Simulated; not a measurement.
Unnamed-code run on KAu5 (P6/mmm, 6 atoms in the cell): self-consistent single point.

Level of theory: LDA (PW92) with spin-orbit coupling, PAW files made with PBE (plane waves; the unnamed code).

```yaml
crystal:
  lattice:
    - [5.63881, 0.00000, 0.00000]
    - [-2.81940, 4.88335, 0.00000]
    - [0.00000, 0.00000, 4.44592]
  atoms:
    - { symbol: K, position: [0.00000, 0.00000, 0.00000] }
    - { symbol: Au, position: [0.66667, 0.33333, 0.00000] }
    - { symbol: Au, position: [0.33333, 0.66667, 0.00000] }
    - { symbol: Au, position: [0.50000, 0.00000, 0.50000] }
    - { symbol: Au, position: [0.50000, 0.50000, 0.50000] }
    - { symbol: Au, position: [0.00000, 0.50000, 0.50000] }
```

Reference input (self-consistent single point, DFT, LDA (PW92), plane waves, PAW files made with PBE): kpoints.mp_grid.grid = 6 6 6; hamiltonian.xc = lda; hamiltonian.pseudopotentials = {kind: paw} (the program's default PAW files); scf.occupations.method = gaussian; scf.occupations.width = 0.0073 Ry. This run's input differs from it in these lines:

Unnamed-code input:
```diff
@@ -20,3 +20,6 @@
     paw: { folder: ./paw }
-    kind: paw
+    kind: paw_fr
+magnetization:
+  noncollinear: true
+  spin_orbit: true
 scf:
```

Output (repeated stretches shortened):

```
SCF iter   1: F=—  HF=-66017.621895 eV  |F-HF|=—  |Δ(HF+E_count)|=         —  Δρ=1.22e-1  dr2=3.02e1  dr2_m=0.00e0 (ungated)  ethr=3.10e-3  |M|=0.00e0 ∫|m|=0.00e0 μB  |m|>n=0.0e0 m-floor=0.0e0 τ_xc=0.0e0  β_m=0.30  ⟨swp⟩=7.2  Hψ=8459  notcnv=0  defer=110
all-band conjugate gradients solve this SCF's bands
preconditioner: auto → Kerker (q_TF=auto, 2.655 Å⁻¹)
spin=Noncollinear: Kerker preconditioning applied to the charge; magnetization (m_x, m_y, m_z) channels mix plain (no charge-response kernel on spin).
   [... lines left out ...]
SCF iter  10: F=—  HF=-66009.841539 eV  |F-HF|=—  |Δ(HF+E_count)|=   2.07e-6  Δρ=1.48e-5  dr2=5.87e-7  dr2_m=0.00e0 (ungated)  ethr=1.02e-8  |M|=0.00e0 ∫|m|=0.00e0 μB  |m|>n=0.0e0 m-floor=0.0e0 τ_xc=0.0e0  β_m=1.00  ⟨swp⟩=2.0  Hψ=2379  notcnv=0  defer=428
SCF iter  11: F=-66009.841538 eV  HF=-66009.841538 eV  |F-HF|=2.81e-8  |Δ(HF+E_count)|=   1.12e-7  Δρ=4.98e-6  dr2=4.14e-8  dr2_m=0.00e0 (ungated)  ethr=9.62e-11  |M|=0.00e0 ∫|m|=0.00e0 μB  |m|>n=0.0e0 m-floor=0.0e0 τ_xc=0.0e0  ⟨swp⟩=12.3  Hψ=8787  notcnv=0
SCF 1 converged in 11 iterations: F = -66009.841538 eV  dr2 = 4.14e-8
Magnetization: |M| = 0.0000 μB,  M = (+0.0000, +0.0000, +0.0000) μB
Absolute magnetization: 0.0000 μB (∫|m|)
   [... site moments: zero on all six atoms ...]
Free energy (F): -66009.841538 eV
Internal energy: -66009.834192 eV  (E = F + TS)
E sigma→0 (E₀):  -66009.837865 eV
Entropy (-TS):   -0.007347 eV (-1.224 meV/atom)
Fermi energy:    15.061581 eV
   [... lines left out ...]
  atom   1  K      0.00000000     0.00000000     0.00000000
   [... zero for the other atoms too ...]
--- Stress (GPa, compression-positive) ---
       -2.796981       0.000000       0.000000
        0.000000      -2.796981       0.000000
        0.000000       0.000000      -2.557302
  P = ⅓ Tr σ = -2.7171 GPa (-27.171 kbar)
  The stress holds the Pulay correction. Without it, at fixed plane waves, as pw.x and ABINIT print it: P = -2.9294 GPa
```

The run converged in 11 iterations. Against the reference run the pressure goes from -1.65 to -2.72 GPa.

The starting cell comes from a database of computed structures (which also holds hypothetical and non-ambient phases and stackings), without a prior relaxation at this level. Its lattice was rescaled by a random factor within 2.5 % of one. The unnamed code's pressure includes its estimate of the finite-basis (Pulay) stress.

Cost on one core of a shared machine: roughly 40 s.
